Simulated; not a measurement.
Base system: InSb (space group P3_121, No. 152; a = 4.699 Å, c = 10.240 Å; a hypothetical phase, not in the database extracts checked). Axes: x lies along a and z along c of the hexagonal cell.

(Cell as relaxed with PBE.)

Levels (PAW): PBE (420 eV, no SOC); PBEsol (420 eV, without spin-orbit coupling).

Each level relaxes its own structure.

```
base                      PBE    PBEsol
-------------------  --------  --------
volume per atom      32.64 Å³  30.44 Å³
lattice parameter a   4.699 Å   4.587 Å
band gap                 zero      zero
```

Modification: tensile biaxial strain of 1.11 % in the plane normal to [001], as in epitaxy on a mismatched substrate; the out-of-plane cell vector and the atoms relax.

```csv
quantity,PBE,PBEsol
shortest interatomic distance,2.915 Å,?
band gap,zero,?
```

### Question
Predict the PBEsol column.

### Answer

- shortest interatomic distance, PBEsol: 2.839 Å
- band gap, PBEsol: zero

PBE's shortest interatomic distance lies 0.076 Å above PBEsol's (2.7 %); the two agree on the band gap. The strained structures differ in symmetry: PBE's relaxes to P6_422 (within 0.01 Å), while PBEsol's stays in P3_121. Neither level is exact; PBEsol is the comparison here, not a measurement.

Without a gap, meshes like the base's 12×12×5 leave anisotropic stresses uncertain by several tenths of a GPa, and small strain energies with them. With Sb present, leaving out spin-orbit coupling can change the band edges. No phonon test of stability was made. All final runs are without spin polarisation. The zero or small gap of InSb can change with the level of theory.
